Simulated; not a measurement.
Start of a relaxation of (ZnO)7/(TiC)7 rock salt (110) superlattice on ZnO (ZnO held in this type, which need not be the stable form):

```xyz
28
Lattice="3.0618 0.0000 0.0000 0.0000 4.3300 0.0000 0.0000 0.0000 21.4745" Properties=species:S:1:pos:R:3 pbc="T T T"
Zn     0.0000     0.0000     0.0000
O      0.0000     2.1650     0.0000
Zn     1.5309     2.1650     1.5309
O      1.5309     0.0000     1.5309
Zn     0.0000     0.0000     3.0618
O      0.0000     2.1650     3.0618
Zn     1.5309     2.1650     4.5927
O      1.5309     0.0000     4.5927
Zn     0.0000     0.0000     6.1235
O      0.0000     2.1650     6.1235
Zn     1.5309     2.1650     7.6544
O      1.5309     0.0000     7.6544
Zn     0.0000     0.0000     9.1853
O      0.0000     2.1650     9.1853
Ti     1.5309     2.1650    10.7192
C      1.5309     0.0000    10.7192
Ti     0.0000     0.0000    12.2561
C      0.0000     2.1650    12.2561
Ti     1.5309     2.1650    13.7930
C      1.5309     0.0000    13.7930
Ti     0.0000     0.0000    15.3299
C      0.0000     2.1650    15.3299
Ti     1.5309     2.1650    16.8668
C      1.5309     0.0000    16.8668
Ti     0.0000     0.0000    18.4037
C      0.0000     2.1650    18.4037
Ti     1.5309     2.1650    19.9406
C      1.5309     0.0000    19.9406
```

Level of theory: PBE (plane waves to 420 eV, PAW). No spin–orbit coupling; the runs are not spin-polarised. Its k-point mesh 12×9×2, Fermi–Dirac width 0.05 eV.

Held fixed: cell quantities a, b, angles; free forces relaxed under 0.02 eV/Å.

### Question
What does it relax into, and how much energy is released?

### Answer
The energy falls by 0.176 eV, and the end has space group Pmmm, which the start had and the run cannot lower.

```xyz
28
Lattice="3.0618 0.0000 0.0000 0.0000 4.3300 0.0000 0.0000 0.0000 21.5122" Properties=species:S:1:pos:R:3 pbc="T T T"
Zn     0.0000     0.0000    -0.1089
O      0.0000     2.1650    -0.0336
Zn     1.5309     2.1650     1.5724
O      1.5309     0.0000     1.5492
Zn     0.0000     0.0000     3.0543
O      0.0000     2.1650     3.0612
Zn     1.5309     2.1650     4.6007
O      1.5309     0.0000     4.6007
Zn     0.0000     0.0000     6.1471
O      0.0000     2.1650     6.1403
Zn     1.5309     2.1650     7.6291
O      1.5309     0.0000     7.6522
Zn     0.0000     0.0000     9.3103
O      0.0000     2.1650     9.2351
Ti     1.5309     2.1650    10.7842
C      1.5309     0.0000    10.8042
Ti     0.0000     0.0000    12.2779
C      0.0000     2.1650    12.2516
Ti     1.5309     2.1650    13.8322
C      1.5309     0.0000    13.8302
Ti     0.0000     0.0000    15.3568
C      0.0000     2.1650    15.3568
Ti     1.5309     2.1650    16.8814
C      1.5309     0.0000    16.8835
Ti     0.0000     0.0000    18.4358
C      0.0000     2.1650    18.4620
Ti     1.5309     2.1650    19.9295
C      1.5309     0.0000    19.9095
```
